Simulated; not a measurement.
**Zr under a change: strain tensor (xx, yy, zz, yz, xz, xy) = (−0.71, −0.48, −0.12, −1.32, −0.82, +0.10) %**

The parent structure is Zr in the hcp (Mg type) structure (space group P6_3/mmc, No. 194; a = 3.230 Å, c = 5.179 Å; relaxed with 0.1 eV smearing). Axes: x lies along a and z along c of the hexagonal cell.

One thing is altered: the symmetric strain tensor [-0.0071 0.0010 -0.0081; 0.0010 -0.0048 -0.0132; -0.0081 -0.0132 -0.0012], atoms relaxed at fixed cell.

The values are results of plane-wave PAW DFT at the PBE level (unnamed code 420 eV), without spin-orbit coupling, not measurements. Settings: 21×21×11 k-points, 0.1 eV Fermi–Dirac smearing.

```json
[
 {"quantity": "space group", "base": "P6_3/mmc (No. 194)", "changed": "P-1 (No. 2)", "shift": "–"},
 {"quantity": "energy relative to the base (free energy F)", "base": "0 meV/atom", "changed": "+3.0 meV/atom", "shift": "+3.0 meV/atom"},
 {"quantity": "band gap", "base": "zero", "changed": "zero", "shift": "–"},
 {"quantity": "stress (xx, yy, zz, yz, xz, xy; compression positive)", "base": "–", "changed": "(1.4, 1.2, 1.0, 0.6, 0.4, 0.0) GPa", "shift": "–"}
]
```

Final structure:

```yaml
crystal:
  lattice:
    - [3.20747, 0.00307, -0.02633]
    - [-1.60108, 2.78265, -0.02376]
    - [-0.04221, -0.06836, 5.17258]
  atoms:
    - { symbol: Zr, position: [0.33333, 0.66667, 0.75000] }
    - { symbol: Zr, position: [0.66667, 0.33333, 0.25000] }
```

Cost of the whole job for the changed cell (relaxation, final SCF and bands): around 90 core-seconds (rough).

Stability against distortions was not tested. The final runs are not spin-polarised.
